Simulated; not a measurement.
## Point defects in GeO2

Start from a 12-atom supercell of GeO2 in the rutile structure (space group P4_2/mnm, No. 136; a = 4.4875 Å, c = 2.9050 Å) at its relaxed geometry.

One neutral defect a cell, atoms relaxed at fixed cell.

All numbers come from PBE (plane waves to 420 eV, PAW, without spin-orbit coupling).

| variant | pressure | largest displacement of a host atom from its site in the perfect cell |
|---|---|---|
| perfect supercell | 0.0 GPa | – |
| Co on a Ge site, symmetric start | -3.6 GPa | 0.01 Å |
| Ge vacancy | ___ | 0.34 Å |
| Co on a Ge site, slightly shaken start | -3.6 GPa | 0.01 Å |
| O interstitial (started 1.70 Å from the nearest host atom) | ___ | ___ |

Q: Some entries are withheld; estimate them.

A: 
- Ge vacancy, pressure: 2.6 GPa
- O interstitial (started 1.70 Å from the nearest host atom), pressure: 20.4 GPa
- O interstitial (started 1.70 Å from the nearest host atom), largest displacement of a host atom from its site in the perfect cell: 0.46 Å

In so small a cell the defect repeats every few ångströms: this is an ordered compound, not a dilute defect. A case with no gap was solved on a k-mesh chosen for an insulator, which is coarse for it. Co on a Ge site relaxed back to the same symmetric structure and energy from the slightly shaken start, so the symmetric start did not hold it on a saddle. The vacancy and the interstitial also started slightly shaken. Seeded moments were not kept for O interstitial (started 1.70 Å from the nearest host atom). No Hubbard U is applied and the magnetic state is the run's own (CoGe3O8 magnetic); small cells can't hold the antiferromagnetic order that many such compounds have, so gaps and moments can be off.

The program is a first-principles code.
